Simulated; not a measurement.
What strain tensor (xx, yy, zz, yz, xz, xy) = (−2.83, −0.05, +1.48, +1.16, −0.96, −0.37) % does to ZrSe2

Start from ZrSe2 in the CdI2 type structure (space group P-3m1, No. 164; a = 3.735 Å, c = 6.032 Å; layered, stacked along the Cartesian z axis). Axes: x lies along a and z along c of the hexagonal cell.

Perturbation: the symmetric strain tensor [-0.0283 -0.0037 -0.0095; -0.0037 -0.0005 0.0115; -0.0095 0.0115 0.0148], atoms relaxed at fixed cell.

Computed with DFT with PBE-D3(BJ), PAW potentials and a 420 eV plane-wave cutoff, scalar-relativistic without spin-orbit coupling. k-mesh 14×14×8 (Γ-centred); smearing 0.05 eV (Fermi–Dirac).

- Volume per atom: 23.93 Å³ (base 24.29 Å³)
- Space group: P-1 (No. 2) (base P-3m1 (No. 164))
- Shortest interatomic distance: 2.669 Å (base 2.684 Å)
- Energy relative to the base (free energy F): +8.6 meV/atom
- Pressure (mean of the normal stresses, compression positive): 1.1 GPa (base 0.0 GPa)
- Band gap: zero (base zero)
- Largest internal atomic displacement: 0.056 Å
- Stress (xx, yy, zz, yz, xz, xy; compression positive): (3.2, 0.5, -0.3, -0.4, 0.3, 0.2) GPa (rough)

Final structure:

```
CELL_PARAMETERS angstrom
      3.62938    -0.01363    -0.03567
     -1.82650     3.23988     0.05520
     -0.05760     0.06966     6.12080
ATOMIC_POSITIONS crystal
  Zr 0.00000 0.00000 0.00000
  Se 0.33212 0.65100 0.26561
  Se 0.66788 0.34900 0.73439
```

Without a gap, meshes like the base's 14×14×8 leave anisotropic stresses uncertain by several tenths of a GPa, and small strain energies with them. Stability against distortions was not tested. The final runs are not spin-polarised. Gaps under 0.05 eV, about the width of the smearing, are given as zero. The zero or small gap of ZrSe2 can change with the level of theory.
